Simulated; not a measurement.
**Response to strain in YN**

The reference is YN in the rock salt structure (space group Fm-3m, No. 225; a = 4.9058 Å).

Strains are applied to the cell and any free atomic positions relax.

The values are results of Kohn–Sham DFT with the PBE functional, run with PAW and 420 eV plane waves, scalar-relativistic without spin-orbit coupling, not measurements.

Notes on the quantities. energy relative to the base: free energy F.

```tsv
isotropic strain (%)	energy relative to the base (meV/atom)
-3	65.5
-2.5	?
-2	28.2
-1	6.8
-0.5	1.7
0	0.0
1	6.4
2.5	38.1
3	54.0
```

### Question
Fit ΔE = Aε² + Bε³ (ε in %) to the rows shown and predict the withheld row.

### Answer
Least squares on the printed values gives A = 6.64 and B = -0.21 meV/atom (largest residual 0.0 meV/atom); this predicts 44.8 meV/atom, and the run gives 44.8 meV/atom, in agreement.

Whether these cells are dynamically stable was not tested. All final runs are without spin polarisation.
